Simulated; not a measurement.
The reference is TlBr in the CsCl type structure (space group Pm-3m, No. 221; a = 3.840 Å).

All numbers come from LDA, PAW, 420 eV (no SOC).

Base values:

| Property | Value |
|---|---|
| Width of the top valence band | 2.49 eV |
| Valley order | X along ⟨100⟩ 1.37 eV; R along ⟨111⟩ 1.49 eV |
| Lattice parameter a | 3.840 Å |

Now apply this change: a hydrostatic pressure of 2.1 GPa.

Task: Predict the new width of the top valence band.

Result: The width of the top valence band increases by 0.30 eV (2.49 eV → 2.79 eV).

Task: What does the calculation give for the valley order after the change?

Result: The valley order (the lowest conduction-band minima on the path, energy above the VBM, named in the base's zone) changes from X along ⟨100⟩ 1.37 eV; R along ⟨111⟩ 1.49 eV to R along ⟨111⟩ 1.19 eV; X along ⟨100⟩ 1.19 eV. The two valleys are now level to within 0.01 eV, too close for this calculation to say which is lower.

Task: Estimate the effect on the lattice parameter a.

Result: The lattice parameter a drops by 0.0694 Å (3.840 Å → 3.770 Å).

Spin-orbit coupling, missing from the scalar runs, can matter with Tl. The levels and masses belong to the bands next to the band gap. Load acts through the strain it causes; cell and atoms are relaxed under it. Whether these cells are dynamically stable was not tested.
